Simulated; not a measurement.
CdI2: response to strain

The parent structure is CdI2 in the CdI2 type structure (space group P-3m1, No. 164; a = 4.1527 Å, c = 6.5508 Å; layered, stacked along the Cartesian z axis). Axes: x lies along a and z along c of the hexagonal cell.

Strains are applied to the cell and any free atomic positions relax.

The values are results of PBEsol-D3(BJ), without spin-orbit coupling, not measurements.

Notes on the quantities. energy relative to the base: free energy F.

| uniaxial strain ε_xx (%) | energy relative to the base (meV/atom) |
|---|---|
| -3 | 4.9 |
| -2.5 | ? |
| -2 | 2.1 |
| -1.5 | 1.2 |
| -1 | 0.5 |
| -0.5 | 0.1 |
| 0 | 0.0 |

Q: Fit ΔE = Aε² + Bε³ (ε in %) to the rows shown and predict the withheld row.

A: Least squares on the printed values gives A = 0.497 and B = -0.016 meV/atom (largest residual 0.0 meV/atom); this predicts 3.4 meV/atom, and the run gives 3.3 meV/atom, in agreement.

Whether these cells are dynamically stable was not tested.
